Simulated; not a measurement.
Interstitial H in zinc-blende GaP, relaxed from 2 sites or starts (void with 4Ga nearest; void with 4P nearest); at each charge the lowest end counts.

These are PBE, PAW (plane waves to 420 eV) values and carry that method's errors. Set-up: 64-site cell; 2×2×2 shifted k-points; host gap 1.57 eV; charged states image-corrected; energies good to tenths of an eV; flagged in the runs: for some of the defects a strain field that reaches the edge of the cell.

```
charge                           neighbours at the lowest end (Å)  corrected energy + q E_VBM, against the first (eV)
------  ---------------------------------------------------------  --------------------------------------------------
+1                                                P 1.43, Ga 1.91                                                0.00
0       P 1.50, Ga 2.56, Ga 2.56, Ga 2.56, P 2.66, P 2.66, P 2.66                                                1.17
−1      P 1.56, P 2.54, P 2.55, P 2.56, Ga 2.63, Ga 2.64, Ga 2.64                                                2.22
```

Charges from +1 to −1 were run. The lines E(q) + q E_F give the stable charge, which changes above the valence-band maximum at (+1/−1) at 1.11 eV. The neutral charge is skipped, as in negative-U behaviour, but by a margin within the error of these energies, so this is not settled here.
